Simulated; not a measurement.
Consider CdS in the zinc blende structure (space group F-43m, No. 216; a = 5.9267 Å). Axes: x, y, z lie along the cube axes.

One thing is altered: uniaxial strain ε_zz = −1.00 %, all other strain components held at zero; the atoms relax in the strained cell.

All numbers come from PBE (PAW; 420 eV plane waves; without spin-orbit coupling).

Q: Give the band edges at the high-symmetry points of the new zone, measured from its valence-band maximum.

A: 
```
point  valence edge (eV)  conduction edge (eV)
-----  -----------------  --------------------
Γ                   0.00                  1.04
X                  -1.75                  3.61
P                  -2.07                  5.27
N                  -0.70                  2.94
M                  -1.79                  3.58
S                  -1.48                  4.17
S₀                 -1.48                  4.17
R                  -2.08                  5.23
G                  -2.08                  5.23
```

The gap is 1.04 eV, direct at Γ.

No phonon test of stability was made. Labels are those of the standard path for the cell's own space group.
